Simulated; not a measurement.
A geometry from early in the relaxation of F on the 1x1 (110) surface of bcc Mo, one in a 1x1 cell, started at the site 'hollow Mo-Mo-Mo'.

```xyz
5
Lattice="2.7373 0.0000 0.0000 -0.9124 2.5808 0.0000 0.0000 0.0000 26.0000" Properties=species:S:1:pos:R:3 pbc="T T T"
Mo     0.9124     1.2904     9.7315
Mo     0.0000     0.0000    11.8730
Mo     0.8478     1.3361    14.0965
Mo     0.1546    -0.1093    16.3091
F      0.5284     1.5620    17.7833
```

Model: 5-atom slab, 6.5 Å thick at the start under the adsorbate (thin: gaps and levels are the slab's own), 12x12x1 mesh, Fermi-Dirac 0.1 eV, dipole correction, one frame; start symmetry kept, larger cells not searched; no spin, no spin-orbit, no U, no dispersion correction.

Question: Which of the free atoms feel forces over three tenths of the largest in PBE, and what are they? Held atoms (counted from 1): 1, 2.

Answer: 

```json
[
 {"atom": "Mo3", "Fx (eV/Å)": "0.57", "Fy": "-0.40", "Fz": "0.26"},
 {"atom": "F5", "Fx (eV/Å)": "-0.30", "Fy": "0.21", "Fz": "-0.15"}
]
```
